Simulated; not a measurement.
The (11-20) surface of 4H silicon carbide in its 1x1 cell (cut with top plane 4 C + 4 Si, bottom plane 4 C + 4 Si), relaxed from an ideal cut (the real face may reconstruct), outermost plane spacing 1.55 Å in the ideal cut, from a spin-polarised start

Method: PBE (plane waves to 420 eV, PAW).

Slab: 64 atoms, C32Si32, 10.8 Å thick at the start; k 5x3x1, smearing 0.025 eV, dipole-corrected; all atoms relaxed; symmetry of the start imposed; spin-polarised from one start with parallel moments (other orders not tried), no spin-orbit, no U. The starting moment vanished.

```json
{
 "surface energy (mean of both faces)": "2.76 J/m^2",
 "surface_energy_before_relaxation": "3.46 J/m²",
 "ionisation potential (bulk valence edge below the top vacuum level)": "5.90 eV",
 "electron affinity (the ionisation potential less the bulk band gap)": "3.68 eV",
 "energy_released_by_relaxation": "4.81 eV",
 "magnetic_moment_of_the_cell": "0.00 μB",
 "cost": "around 25 core-minutes (rough)"
}
```
